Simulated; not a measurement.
Unnamed-code run on Cd3Hg (P-6m2, 4 atoms in the cell): self-consistent single point.

Computed with LDA (PW92), default PAW files made with PBE (plane waves; the unnamed code).

```xyz
4
Lattice="3.0663 0.0000 0.0000 -1.5331 2.6555 0.0000 0.0000 0.0000 11.0159" Properties=species:S:1:pos:R:3 pbc="T T T"
Cd     0.0000     0.0000     0.0000
Cd     0.0000     1.7703     8.3147
Cd     0.0000     1.7703     2.7012
Hg     0.0000     0.0000     5.5079
```

Reference input (self-consistent single point, DFT, LDA (PW92), plane waves, default PAW files made with PBE): basis.ecutwfc = 420 eV; kpoints.mp_grid.grid = 8 8 2; hamiltonian.xc = lda; hamiltonian.pseudopotentials = {kind: paw} (the program's default PAW files); scf.occupations.method = gaussian; scf.occupations.width = 0.05 eV. This run's input differs from it in these lines:

Unnamed-code input:
```diff
@@ -18,3 +18,3 @@
 scf:
-  occupations: { method: gaussian, width: 0.05 }
+  occupations: { method: cold, width: 0.2 }
 output:
```

The program printed (abridged):

```
SCF iter   1: F=—  HF=-37875.886414 eV  |F-HF|=—  |Δ(HF+E_count)|=         —  Δρ=8.80e-3  dr2=1.00e-1  ethr=1.77e-3  ⟨swp⟩=6.7  Hψ=3317  notcnv=0  defer=7
all-band conjugate gradients solve this SCF's bands
preconditioner: auto → Kerker (q_TF=auto, 2.677 Å⁻¹)
SCF iter   2: F=—  HF=-37875.869994 eV  |F-HF|=—  |Δ(HF+E_count)|=   1.64e-2  S|Δr|=    0.00e0  Δρ=3.22e-3  dr2=3.62e-2  ethr=1.25e-4  ⟨swp⟩=2.0  Hψ=1534  notcnv=0  defer=6
   [... lines left out ...]
SCF iter   6: F=—  HF=-37875.865089 eV  |F-HF|=—  |Δ(HF+E_count)|=   7.68e-6  S|Δr|=    0.00e0  Δρ=3.43e-5  dr2=2.46e-6  ethr=5.41e-8  ⟨swp⟩=1.4  Hψ=944  notcnv=0  defer=6
SCF iter   7: F=—  HF=-37875.865088 eV  |F-HF|=—  |Δ(HF+E_count)|=   3.72e-7  S|Δr|=    0.00e0  Δρ=1.46e-5  dr2=3.70e-7  ethr=3.08e-9  ⟨swp⟩=2.1  Hψ=1438  notcnv=0  defer=6
SCF iter   8: F=-37875.865088 eV  HF=-37875.865088 eV  |F-HF|=2.36e-8  |Δ(HF+E_count)|=   1.01e-7  S|Δr|=    0.00e0  Δρ=3.89e-6  dr2=2.91e-8  ethr=1.25e-10  ⟨swp⟩=9.6  Hψ=3975  notcnv=0
SCF 1 converged in 8 iterations: F = -37875.865088 eV  dr2 = 2.91e-8
Stability not checked (fill_not_monotonic)
Free energy (F): -37875.865088 eV
Internal energy: -37875.867234 eV  (E = F + TS)
E sigma→0 (E₀):  -37875.865803 eV
Entropy (-TS):   0.002146 eV (0.536 meV/atom)
Fermi energy:    13.937432 eV
--- Forces (eV/Å), atoms counted from 1 ---
  atom   1  Cd     0.00000000     0.00000000     0.00000000
  atom   2  Cd    -0.00000000    -0.00000000     0.00199647
  atom   3  Cd    -0.00000000    -0.00000000    -0.00199647
  atom   4  Hg    -0.00000000     0.00000000     0.00000000
--- Stress (GPa, compression-positive) ---
       -5.718734      -0.000000       0.000000
        0.000000      -5.718734       0.000000
        0.000000       0.000000      -4.243960
  P = ⅓ Tr σ = -5.2271 GPa (-52.271 kbar)
  The stress holds the Pulay correction. Without it, at fixed plane waves, as pw.x and ABINIT print it: P = -5.2550 GPa
```

The run converged in 8 iterations. Against the reference run the free energy hardly moves (within 1 meV/atom), the pressure stays near -5.23 GPa while the zz stress (positive for compression) goes from -4.83 to -4.24 GPa and the largest force goes from 0.008 to 0.002 eV/Å. Both runs use the same 8 × 8 × 2 k-mesh, whose convergence was not tested. In a metal the effect of smearing depends on the mesh, so these shifts hold for this mesh only.

The starting cell comes from a database of computed structures (which also holds hypothetical and non-ambient phases and stackings), without a prior relaxation at this level. With a pressure of about -5 GPa the cell is away from its equilibrium volume at this level. The unnamed code's pressure includes its estimate of the finite-basis (Pulay) stress.
